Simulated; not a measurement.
Consider KF in the rock salt structure (space group Fm-3m, No. 225; a = 5.3068 Å). Axes: x, y, z lie along the cube axes.

Method: PBEsol (plane waves to 420 eV, PAW, scalar-relativistic without spin-orbit coupling).

Modification: the cell is compressed by 2.50 % along z with no lateral relaxation, atoms relaxed at fixed cell.

Q: Predict the stress tensor and what it implies for the stiffness.

A: Stress of the strained cell less that of the base (GPa, compression positive):
```
   0.39    0.00    0.00
   0.00    0.39    0.00
   0.00    0.00    2.09
```

Then −Δσ_ii/ε with ε = -0.0250 gives secant stiffness values (nonlinear terms included at this strain): C33 ≈ 84 GPa, C13 ≈ 16 GPa and C23 ≈ 16 GPa.

No phonon test of stability was made.

The program is a code for electronic structure.
